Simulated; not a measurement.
Cell and atoms of amorphous Ti₂₀Al₁₈C₁₂: The frame is taken from the quench, at a set temperature of 300 K (mean kinetic temperature of the stretch 300 K), run with the CHGNet potential and a short-range wall. The volume is set by the preparation, not predicted. It is a model cell: composition and starting density were chosen by hand, and all elements were melted together. Levels lie close to the Fermi energy in this frame, and no moments were tried. The stretch lasted under a few ps.

```xyz
50
Lattice="8.8806 0.0000 0.0000 0.0000 8.8806 0.0000 0.0000 0.0000 8.8806" Properties=species:S:1:pos:R:3 pbc="T T T"
Ti     3.6818     6.8942     5.2601
Ti     2.7878     6.9853     2.3149
Ti     1.6758     2.0347     2.8116
Ti     0.1605     6.0597     3.3280
Ti     8.6765     3.8353     1.5347
Ti     5.2582     8.8121     7.3680
Ti     6.6328     7.4774     4.2411
Ti     0.3999     3.2497     5.7320
Ti     3.0250     1.5962     5.7438
Ti     3.1106     5.0447     7.6974
Ti     1.6454     2.2244     8.2609
Ti     0.4128     8.6133     1.4759
Ti     1.2148     8.3487     4.2314
Ti     8.0383     1.4342     3.3175
Ti     5.9417     6.0695     6.6303
Ti     7.0422     4.1774     4.1519
Ti     7.9406     0.5645     6.1137
Ti     2.2765     8.2044     7.4630
Ti     5.0473     5.5200     2.6676
Ti     2.2237     4.4980     4.3280
Al     3.5260     0.4253     0.8560
Al     7.8788     7.6380     8.1876
Al     2.7864     4.3102     1.5021
Al     1.1258     6.1588     0.4813
Al     4.5293     3.9343     5.6569
Al     4.5725     6.9001     0.2831
Al     7.2026     6.3457     1.4271
Al     6.2283     8.8691     1.5097
Al     7.8509     1.7761     8.6314
Al     4.1570     0.1493     3.4373
Al     6.1871     2.7868     1.9089
Al     8.2846     4.7115     7.8737
Al     0.8275     6.2434     6.2464
Al     4.1416     2.7845     3.2985
Al     6.7269     2.9748     6.7156
Al     5.8109     4.4691     0.1030
Al     5.7012     1.5325     4.8996
Al     4.4118     2.5507     8.3654
C      2.2274     0.0536     2.4791
C      0.2796     3.6814     3.5823
C      5.4678     5.5317     4.7356
C      3.4080     0.9702     7.7837
C      4.1227     6.9725     7.2103
C      0.4806     1.9386     1.1551
C      1.2108     0.6662     6.1341
C      2.3595     3.5438     6.3598
C      8.0641     8.1293     3.0422
C      1.9522     6.4363     4.3016
C      6.8786     7.8010     6.3915
C      0.6796     1.3443     4.9058
```

All values below come from PBE, scalar-relativistic without spin-orbit coupling (plane waves to 420 eV, PAW). Sampling: one k-point at (1/4, 1/4, 1/4); Fermi-Dirac width 0.1 eV; no spin polarisation. One k-point is coarse where levels lie close to the Fermi energy, as here: forces can move by some tenths of an eV/Å on a denser mesh.

Question: What static pressure (without the ions' kinetic part) does the frame have on this sampling and cutoff?

Answer: 1.37 GPa

Question: What forces act on the atoms?

Answer: 
```csv
atom,Fx,Fy,Fz
Ti1,0.30,-0.77,-1.03
Ti2,-0.43,-0.46,-0.05
Ti3,-0.30,-0.40,0.64
Ti4,-0.26,-0.61,-0.38
Ti5,0.19,0.40,0.93
Ti6,-0.62,0.36,-0.62
Ti7,-0.41,-0.14,0.84
Ti8,-0.21,-0.77,-0.66
Ti9,-0.55,0.38,-0.40
Ti10,-0.55,0.06,-0.63
Ti11,0.42,0.39,-0.33
Ti12,0.59,0.61,-1.33
Ti13,0.08,0.72,0.00
Ti14,-0.02,0.39,-0.11
Ti15,0.45,-1.18,1.40
Ti16,-0.39,0.11,0.17
Ti17,0.97,0.74,0.73
Ti18,-0.77,-0.38,0.02
Ti19,0.32,-0.97,0.56
Ti20,1.16,-1.34,-0.67
Al21,-0.67,0.05,0.55
Al22,0.05,0.23,-0.79
Al23,0.04,-0.51,-0.41
Al24,-0.74,0.00,-0.41
Al25,-0.29,0.38,-0.23
Al26,0.31,-0.15,0.38
Al27,0.54,0.27,0.23
Al28,0.17,0.16,0.09
Al29,-0.13,-0.70,0.90
Al30,-0.75,-0.49,0.34
Al31,-0.04,-0.49,-0.16
Al32,0.08,0.22,0.27
Al33,0.06,0.00,-1.17
Al34,-0.52,0.88,0.00
Al35,-0.50,0.16,0.02
Al36,0.39,0.77,-0.39
Al37,0.74,-0.52,0.14
Al38,-0.27,-0.01,-0.05
C39,0.89,-0.21,0.03
C40,-0.46,0.89,0.48
C41,-0.12,1.48,-0.49
C42,0.30,0.40,0.26
C43,0.03,0.36,0.94
C44,-0.98,-0.72,-0.05
C45,-0.67,0.36,-0.30
C46,0.81,0.01,0.58
C47,1.23,-0.46,-0.36
C48,-0.83,0.66,-0.12
C49,0.19,0.07,0.15
C50,1.15,-0.22,0.50
```
(forces in eV/Å)
